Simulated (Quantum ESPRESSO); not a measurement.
## Worked example: self-consistent single point of Hg (I4_1/amd, 2 atoms in the cell) in Quantum ESPRESSO

Level of theory: LDA (PZ), GBRV 1.5 ultrasoft (LDA) pseudopotentials (plane waves; Quantum ESPRESSO).

Input:

```fortran
&control
 calculation = 'scf'
 prefix = 'pwscf'
 outdir = './work'
 pseudo_dir = './'
 tprnfor = .true.
 tstress = .true.
/
&system
 ibrav = 7
 celldm(1) = 11.0175039285
 celldm(3) = 0.536753037454
 nat = 2
 ntyp = 1
 ecutwfc = 40
 ecutrho = 200
 occupations = 'smearing'
 smearing = 'gaussian'
 degauss = 0.0073499
/
&electrons
 conv_thr = 1.0d-10
 mixing_beta = 0.7
/
ATOMIC_SPECIES
Hg   200.5920  hg_lda_v1.uspp.F.UPF
ATOMIC_POSITIONS crystal
Hg   -0.5000000000    0.2500000000    0.7500000000
Hg    0.0000000000    0.0000000000    0.0000000000
K_POINTS automatic
7 7 7  0 0 0
```

The program printed (abridged):

```
     G-vector sticks info
     --------------------
     sticks:   dense  smooth     PW     G-vecs:    dense   smooth      PW
     Sum        1089     875    291                17105    12243    2379

     bravais-lattice index     =            7
     lattice parameter (alat)  =      11.0175  a.u.
     unit-cell volume          =     358.9171 (a.u.)^3
     number of atoms/cell      =            2
     number of atomic types    =            1
     number of electrons       =        24.00
     number of Kohn-Sham states=           16
     kinetic-energy cutoff     =      40.0000  Ry
     charge density cutoff     =     200.0000  Ry
     scf convergence threshold =      1.0E-10
     mixing beta               =       0.7000
     number of iterations used =            8  plain     mixing
     Exchange-correlation= SLA  PZ   NOGX NOGC
                           (   1   1   0   0   0   0   0)

     crystal axes: (cart. coord. in units of alat)
               a(1) = (   0.500000  -0.500000   0.268377 )
               a(2) = (   0.500000   0.500000   0.268377 )
               a(3) = (  -0.500000  -0.500000   0.268377 )

     reciprocal axes: (cart. coord. in units 2 pi/alat)
               b(1) = (  1.000000 -1.000000  0.000000 )
               b(2) = (  0.000000  1.000000  1.863054 )
               b(3) = ( -1.000000  0.000000  1.863054 )

     ./hg_lda_v1.uspp.F.UPF
     Pseudo is Ultrasoft + core correction, Zval = 12.0
     Using radial grid of  985 points,  6 beta functions with:
     Q(r) pseudized with  8 coefficients,  rinner =    2.000   2.000   2.000
                                                       2.000   2.000

     atomic species   valence    mass     pseudopotential
     Hg               12.00   200.59200     Hg( 1.00)

     16 Sym. Ops., with inversion, found ( 8 have fractional translation)

   Cartesian axes

     site n.     atom                  positions (alat units)
         1        Hg     tau(   1) = (  -0.5000000   0.0000000   0.1341883  )
         2        Hg     tau(   2) = (   0.0000000   0.0000000   0.0000000  )

     number of k points=    40  Gaussian smearing, width (Ry)=  0.0073
                       cart. coord. in units 2pi/alat
        k(    1) = (   0.0000000   0.0000000   0.0000000), wk =   0.0058309
        k(    2) = (  -0.1428571   0.0000000   0.2661506), wk =   0.0466472
        k(    3) = (  -0.2857143   0.0000000   0.5323012), wk =   0.0466472
   [... 37 lines left out ...]

     Dense  grid:    17105 G-vectors     FFT dimensions: (  40,  40,  40)

     Smooth grid:    12243 G-vectors     FFT dimensions: (  36,  36,  36)

     Initial potential from superposition of free atoms

     starting charge      23.9999, renormalised to      24.0000

     Self-consistent Calculation

     iteration #  1     ecut=    40.00 Ry     beta= 0.70
     Davidson diagonalization with overlap
     ethr =  1.00E-02,  avg # of iterations =  4.7

     Threshold (ethr) on eigenvalues was too large:
     Diagonalizing with lowered threshold

     Davidson diagonalization with overlap
     ethr =  8.82E-05,  avg # of iterations =  4.8

     total energy              =    -215.01331344 Ry
     estimated scf accuracy    <       0.02368641 Ry

     iteration #  2     ecut=    40.00 Ry     beta= 0.70
     Davidson diagonalization with overlap
     ethr =  9.87E-05,  avg # of iterations =  2.2

     total energy              =    -215.01839510 Ry
     estimated scf accuracy    <       0.01386888 Ry

     iteration #  3     ecut=    40.00 Ry     beta= 0.70
     Davidson diagonalization with overlap
     ethr =  5.78E-05,  avg # of iterations =  2.0

     total energy              =    -215.02154731 Ry
     estimated scf accuracy    <       0.00012612 Ry

   [... 4 blocks of this kind left out ...]

     iteration #  8     ecut=    40.00 Ry     beta= 0.70
     Davidson diagonalization with overlap
     ethr =  1.19E-11,  avg # of iterations =  2.2

     total energy              =    -215.02156998 Ry
     estimated scf accuracy    <          1.8E-10 Ry

     iteration #  9     ecut=    40.00 Ry     beta= 0.70
     Davidson diagonalization with overlap
     ethr =  7.48E-13,  avg # of iterations =  2.0

     End of self-consistent calculation

          k = 0.0000 0.0000 0.0000 (  1525 PWs)   bands (ev):

     0.7768   1.5134   1.6327   1.8013   1.9094   2.9752   2.9752   3.0076
     3.0076   3.4145   3.8443  10.3947  11.0233  11.0233  17.0406  19.9351

          k =-0.1429 0.0000 0.2662 (  1540 PWs)   bands (ev):

     1.2052   1.5682   1.7419   2.0830   2.1098   2.7132   2.7743   2.9552
     2.9840   3.3728   3.7683   9.5330  11.2802  12.8241  17.5142  18.4502

   [... 38 blocks of this kind left out ...]

     the Fermi energy is     9.2675 ev

!    total energy              =    -215.02156998 Ry
     estimated scf accuracy    <          5.3E-12 Ry
     smearing contrib. (-TS)   =      -0.00026148 Ry
     internal energy E=F+TS    =    -215.02130850 Ry

     The total energy is F=E-TS. E is the sum of the following terms:
     one-electron contribution =     -28.83607592 Ry
     hartree contribution      =      36.91142428 Ry
     xc contribution           =     -77.16344898 Ry
     ewald contribution        =    -145.93320789 Ry

     convergence has been achieved in   9 iterations

     Forces acting on atoms (cartesian axes, Ry/au):

     atom    1 type  1   force =     0.00000000    0.00000000   -0.00000000
     atom    2 type  1   force =    -0.00000000    0.00000000    0.00000000

     Total force =     0.000000     Total SCF correction =     0.000000

          total   stress  (Ry/bohr**3)                   (kbar)     P=      -45.54
  -0.00031557  -0.00000000  -0.00000000          -46.42       -0.00       -0.00
  -0.00000000  -0.00031557   0.00000000           -0.00      -46.42        0.00
  -0.00000000   0.00000000  -0.00029763           -0.00        0.00      -43.78

   JOB DONE.
```

The run converged in 9 iterations.

The starting cell comes from a database of computed structures (which also holds hypothetical and non-ambient phases and stackings), without a prior relaxation at this level. Its lattice was rescaled by up to half a per cent. With a pressure of about -5 GPa the cell is away from its equilibrium volume at this level.

Cost on one core of a shared machine: roughly 30 s.
